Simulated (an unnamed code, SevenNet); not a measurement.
For WTe2 (P6₃/mmc, No. 194, 6 atoms in the cell; start mp-1019322; a measured phase of this formula has another space group), the machine-learned potential SevenNet-0 (trained on PBE and PBE+U data) gives:

equilibrium lattice constant a: 3.559 Å
c axis length: 15.023 Å

Q: What does PBE-D4 (unnamed code, PAW) give for the same quantities?

A: 
- lattice constant a: 3.500 Å (falls by 1.7 %)
- lattice parameter c: 13.757 Å (falls by 8.4 %)

Changes are worked out from the printed values.

Unless a cell is named, each level is at its own relaxed cell (SevenNet-0 27.46, PBE-D4 24.32 Å³/atom).

Levels without +SOC leave out spin–orbit coupling, which shifts energies and cells of such heavy elements.

Caveats: a distance lies near a switch of the dispersion term, which can move the cell (PBE-D4); the relaxation could not lower the start's symmetry, so the cell can be a saddle point above a distorted one (SevenNet-0, PBE-D4). The unnamed code's density-functional and Hartree–Fock values are scalar-relativistic unless marked +SOC, with PAW data made under PBE.

A start named mp-… is a Materials Project structure, which need not be a measured phase.
